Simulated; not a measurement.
## ZrGe: pressure series

The parent structure is ZrGe (space group Pnma, No. 62; a = 7.109 Å, b = 3.941 Å, c = 5.426 Å; a cell from a computed database, its experimental status unchecked).

Cell and atoms are relaxed at each pressure.

Method: PBE/PAW, spin-orbit coupling left out, earlier PAW set.

Notes on the quantities. enthalpy: H = E + PV relative to the base's energy.

```csv
variant,shortest interatomic distance,enthalpy
base,2.671 Å,–
pressure 3 GPa,2.644 Å,+0.35 eV/atom
pressure 7 GPa,2.613 Å,+0.81 eV/atom
pressure 15 GPa,2.563 Å,+1.69 eV/atom
pressure 30 GPa,2.493 Å,+3.24 eV/atom
pressure 50 GPa,2.428 Å,+5.18 eV/atom
pressure 75 GPa,2.368 Å,+7.43 eV/atom
```

Load acts through the strain it causes; cell and atoms are relaxed under it. Whether these cells are dynamically stable was not tested. Competing high-pressure phases were not computed. The final runs are not spin-polarised.
